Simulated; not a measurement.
DFT, PBE, plane waves, the program's default PAW files: cubic perovskite SrTiO3, atoms displaced (Sr8Ti8O24), 40 atoms. Basis and mesh were picked for this test and aren't claimed converged.

- cell: 7.81, 7.81, 7.81 Å; 90, 90, 90°
- distance to the nearest atom: 1.87 to 2.71 Å
- task: md
- k mesh: 2×2×2
- hamiltonian.xc: pbe
- kind of files: paw
- scf.occupations.method: fixed
- output.forces: true
- md.timestep: 1 fs
- md.n_steps: 12
- md.ensemble: nve
- md.temperature: 600 K
- md.initial_velocities: maxwell_boltzmann
- md.seed: 7
- md.density_extrapolation: none
- memory maximum (--max-ram): 200GiB
- accuracy: medium (default)
- basis.precision: auto (default)
- basis.xc_grid: 2 (default)
- scf.eigensolver.kind: auto (default)
- scf.mixing.algorithm: auto (default)
- scf.mixing.preconditioner: auto (default)
- scf.convergence.dr2_threshold: 1e-07 (default)
- scf.lower_state_search: light (default)
- k-points after symmetry: 8
- bands at the start: 200
- electrons: 320
- plane waves at Γ: 9315
- cutoff (eV): 420
- FFT grid: 54×54×54
- symmetry operations: 1

Machine: one whole node, Arm Neoverse V2, 96 cores on 1 socket, no SMT, 1 L3 cache group; 94 cores' worth of CPU time may be used.

Run on 88 threads, it takes 17 s from launch to exit:

```bash
OMP_NUM_THREADS=88 DFT_TIMINGS=1 dft run --backend cpu --threads 88 --max-ram 200GiB --events-out run.ndjson --runs-dir run.runs --progress --plain run.yaml
```

From its output:

```
precision: basis.precision auto
Crystal: 40 atoms, lattice volume = 476.380 Å³
Basis set: ecut = 420 eV, 9315 PW (Γ), exchange–correlation on 108×108×108 points (8 copies of the dense FFT grid, shifted against one another)
Bands: 200, of which v1, the nominal top of the filled ones, is band 160 counted from 1 (159 counted from 0)
Symmetry: 1 space group operations
k-points: 8
Initial density: superposition of atomic densities (neutral atoms: chi_scale 0, normalization atom), corrected by the library's trained network
Initial wavefunctions: pseudopotential atomic-orbital guess
Eigensolver: davidson (8 slots)
Real-arithmetic eigensolve: used at every k-point from the start
Memory: 7.44 GiB modelled of 181.82 GiB budget (scf loop, 4 %)
Memory: 3.27 GiB modelled of 181.82 GiB budget (cold-start seed, 2 %)
Memory: 4.77 GiB modelled of 181.82 GiB budget (energy derivatives, 3 %)
all-band conjugate gradients solve this SCF's bands
preconditioner: auto → Resta
Initial density: handed on by an earlier stage of this run
Initial wavefunctions: those handed on with the density
...
── phase timings ───────────────────────
phase                  total
diag                 12.249s
density               1.644s
potential             0.855s
forces                0.817s
complement_search     0.476s
mixing                0.174s
xc_out                0.033s
energy                0.016s
energy_assemble       0.012s
paw_out               0.011s
fermi                 0.001s
hubbard               0.000s
work_function         0.000s
efg                   0.000s
charged_cell          0.000s
Σ                    16.290s
```

Times are wall-clock medians of two to five runs, from launch to exit, with nothing else on the machine. Unless noted, each process is bound to its own block of adjacent cores. The build: release build for Arm (Neoverse V2), one process with threads; another build can shift the numbers. Scratch files lie in a memory file system.

Task: What holds this run back, and which change relieves it on the same cores with the result kept within 1.0 meV/atom in energy, 10 meV/Å in forces (largest component)?

Result: The largest part is band solves (diag), 70 % of the time from launch to exit. The iterations made 453030 applications of H to a band, on 8 k-points in 8 slots. One change that relieves it (others may too): going from md.density_extrapolation = none to md.density_extrapolation = second_order, the fastest among the values tried that keep the result: 17 s to 11 s (1.6× as fast). The largest move is in band solves (diag): 12 s to 6.3 s. The band solves carry the change: the iterations make 453030 against 226249 applications of H to a band, at 0.027 against 0.028 ms of diag time each. SCF iterations (all cycles of the run, searches included) go from 149 to 61; applications of H to a band go from 457404 to 230623. These two results differ by: energy under 0.001 meV/atom, forces (largest component) 0.14 meV/Å. Others tried: md.density_extrapolation = not set (12 s); md.density_extrapolation = transplant (14 s). 1 planned setting was not run, for want of time.

Keys are those of the program.
